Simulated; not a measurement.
Start of a relaxation of Ag-slab on Ti-slab (a run towards one local minimum of the spacing) (facing atoms over hollows or bridges; layers strained to one cell):

```xyz
8
Lattice="2.8792 0.0000 0.0000 -1.4396 2.4935 0.0000 0.0000 0.0000 34.1990" Properties=species:S:1:pos:R:3 pbc="T T T"
Ti     0.0000     1.6623     9.0000
Ti     1.4396     0.8312    11.3000
Ti     0.0000     1.6623    13.6000
Ti     1.4396     0.8312    15.9000
Ag     0.0000     0.0000    18.1500
Ag     1.4396     0.8312    20.4998
Ag     0.0000     1.6623    22.8496
Ag     0.0000     0.0000    25.1994
```

These are PBE+D3(BJ) (plane waves to 420 eV, PAW) values and carry that method's errors. No spin–orbit coupling; the runs are not spin-polarised. Its k-point mesh 18×18×1, Fermi–Dirac width 0.05 eV. A dipole correction is on.

Held fixed: the whole cell; x and y of atoms 7, 8 are held; free forces relaxed under 0.012 eV/Å.

What does it relax into, and how much energy is released?

The energy falls by 0.067 eV, and the end has space group P3m1, which the start had and the run cannot lower; the largest move of an atom within the cell is 0.085 Å (Ti4).

```xyz
8
Lattice="2.8792 0.0000 0.0000 -1.4396 2.4935 0.0000 0.0000 0.0000 34.1990" Properties=species:S:1:pos:R:3 pbc="T T T"
Ti     0.0000     1.6623     9.0543
Ti     1.4396     0.8312    11.2257
Ti     0.0000     1.6623    13.6041
Ti     1.4396     0.8312    15.8147
Ag     0.0000     0.0000    18.1495
Ag     1.4396     0.8312    20.5302
Ag     0.0000     1.6623    22.8775
Ag     0.0000     0.0000    25.2429
```
